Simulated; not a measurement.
## PBE against PBEsol: ZrO2, pressure −1 GPa

The parent structure is ZrO2 (space group P4_2/nmc, No. 137; a = 3.6210 Å, c = 5.2828 Å).

(Cell as relaxed with PBE.)

Levels (PAW): PBE (420 eV, spin-orbit coupling left out); PBEsol (420 eV, no spin-orbit coupling).

Each level relaxes its own structure.

| base | PBE | PBEsol |
|---|---|---|
| volume per atom | 11.54 Å³ | 11.09 Å³ |
| lattice parameter a | 3.621 Å | 3.584 Å |
| band gap | 4.04 eV | 4.00 eV |

It is then changed as follows: hydrostatic tension (pressure −1 GPa).

| quantity | PBE | PBEsol |
|---|---|---|
| shift of the gap caused by the change | 0.00 eV | 0.00 eV |
| electron mass | 2.3 mₑ along c, 0.61 mₑ across (at Γ) | 2.1 mₑ along c, 0.57 mₑ across (at Γ) |
| shortest interatomic distance | 2.077 Å | 2.074 Å |

PBE's shortest interatomic distance lies 0.0036 Å above PBEsol's (0.2 %); the two agree on the shift of the gap caused by the change. Neither level is exact; PBEsol is the comparison here, not a measurement.

Load acts through the strain it causes; cell and atoms are relaxed under it. Masses are band curvatures over ±0.01 Å⁻¹ around the edge. No phonon test of stability was made. This is not the structure that ZrO2 has at room temperature and ambient pressure.
